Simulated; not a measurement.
# fluorite-type NiSi2 (0 0 1) on wurtzite ZnO (1 1 0) (film strained to the substrate, faces as cut)

A periodic stack without vacuum, fluorite-type NiSi2 (0 0 1) on wurtzite ZnO (1 1 0) (film strained to the substrate, faces as cut): substrate slab Zn16O16, film Ni8Si16, surface cells [[0, 1], [-1, 0]] and [[0, -1], [2, 1]], film strained by -2.8 and +4.3 %, faces OZn/OZn and Si/Ni as cut (like faces can put a slab off its formula).

The start was prepared with a machine-learned potential, and the result is one local minimum, with the in-plane cell held and forces under 0.04 eV/Å; the film can end far from its bulk form.

Level of theory: PBE (plane waves to 420 eV, PAW). Spin–orbit coupling is left out; the runs are not spin-polarised; PBE gaps are too small against experiment. Its k-point mesh 5×5×1, Fermi–Dirac width 0.05 eV.

| Quantity | Result |
|---|---|
| interface area | 30.1 Å² |
| period | 24.41 Å |
| gaps between the outermost planes at the two interfaces | 1.56 and 1.50 Å |
| Ni–Zn contacts across the interfaces within 1.22 times the sum of covalent radii | 4, mean 2.79 Å |
| Ni–O contacts across the interfaces within 1.22 times the sum of covalent radii | 2, mean 2.02 Å |
| Si–Zn contacts across the interfaces within 1.22 times the sum of covalent radii | 2, mean 2.33 Å |
| O–Si contacts across the interfaces within 1.22 times the sum of covalent radii | 2, mean 1.77 Å |

```
CELL_PARAMETERS angstrom
      5.67719     0.00319    -0.18681
     -0.00109     5.29493     0.04718
     -0.33455    -2.39144    24.41065
ATOMIC_POSITIONS crystal
  Zn 0.81225 0.46368 0.02720
  Zn 0.46870 0.96266 0.02642
  O  0.80953 0.84328 0.03277
  O  0.47460 0.34411 0.03259
  Zn 0.31945 0.50372 0.09652
  Zn 0.99223 0.00313 0.09623
  O  0.32462 0.88237 0.09627
  O  0.98755 0.38200 0.09661
  Zn 0.83533 0.53466 0.16320
  Zn 0.50547 0.03441 0.16258
  O  0.83839 0.91363 0.16459
  O  0.50295 0.41361 0.16446
  Zn 0.34999 0.56586 0.23023
  Zn 0.01912 0.06569 0.23019
  O  0.35256 0.94506 0.23125
  O  0.01694 0.44539 0.23187
  Zn 0.86443 0.59650 0.29813
  Zn 0.53363 0.09591 0.29715
  O  0.86702 0.97541 0.29868
  O  0.53138 0.47515 0.29849
  Zn 0.37460 0.62791 0.36336
  Zn 0.04989 0.12859 0.36364
  O  0.38243 0.00675 0.36637
  O  0.04307 0.50874 0.36814
  Zn 0.88719 0.65978 0.43376
  Zn 0.56591 0.15381 0.43188
  O  0.89859 0.03553 0.43165
  O  0.55579 0.53113 0.43118
  Zn 0.42206 0.66306 0.49908
  Zn 0.05819 0.17090 0.50041
  O  0.41380 0.05520 0.50169
  O  0.05241 0.57685 0.50867
  Ni 0.32629 0.45150 0.74991
  Ni 0.81893 0.95656 0.74963
  Ni 0.81983 0.42349 0.64636
  Ni 0.29006 0.89286 0.63437
  Ni 0.37246 0.51741 0.96514
  Ni 0.86812 0.01830 0.96452
  Ni 0.84919 0.50409 0.85803
  Ni 0.34305 0.00108 0.85634
  Si 0.55810 0.68312 0.69454
  Si 0.07023 0.17643 0.69438
  Si 0.07123 0.68853 0.69690
  Si 0.55485 0.17763 0.69204
  Si 0.98170 0.64276 0.57740
  Si 0.49634 0.12175 0.57242
  Si 0.52743 0.57931 0.58916
  Si 0.92769 0.09358 0.58565
  Si 0.59051 0.76421 0.91418
  Si 0.09358 0.26383 0.91671
  Si 0.12819 0.76320 0.91676
  Si 0.62329 0.26127 0.91360
  Si 0.08391 0.72703 0.80389
  Si 0.58793 0.22915 0.80410
  Si 0.58589 0.72625 0.80474
  Si 0.08105 0.22851 0.80466
```
